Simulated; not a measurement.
We consider CsCl-type CoAl, described by PBEsol (PAW).

Run with plane-wave cutoff 560 eV, 16×16×16 k mesh, Fermi–Dirac smearing 0.1 eV, perturbation theory, no spin polarisation, scalar-relativistic PAW data made under PBE.

Computed at the level's own relaxed cell.

```cif
data_AlCo
_chemical_formula_sum 'Al1 Co1'
_space_group_name_H-M_alt 'Pm-3m'
_space_group_IT_number 221
_space_group_name_Hall '-P 4 2 3'
_cell_length_a 2.82270
_cell_length_b 2.82270
_cell_length_c 2.82270
_cell_angle_alpha 90.000
_cell_angle_beta 90.000
_cell_angle_gamma 90.000
loop_
_atom_site_label
_atom_site_type_symbol
_atom_site_symmetry_multiplicity
_atom_site_Wyckoff_symbol
_atom_site_fract_x
_atom_site_fract_y
_atom_site_fract_z
_atom_site_occupancy
Al1 Al 1 b 0.50000 0.50000 0.50000 1
Co1 Co 1 a 0.00000 0.00000 0.00000 1
```

Harmonic phonon frequencies (cm⁻¹; i marks an imaginary mode):

```
q point              frequencies
-------  -----------------------
Γ                            [?]
X                            [?]
M        190 190 241 288 398 398
```

Question: Complete the blanks.

Answer: 
- Γ, frequencies: 0 0 0 340 340 340
- X, frequencies: 212 212 258 296 296 419

No imaginary mode appears at these points.
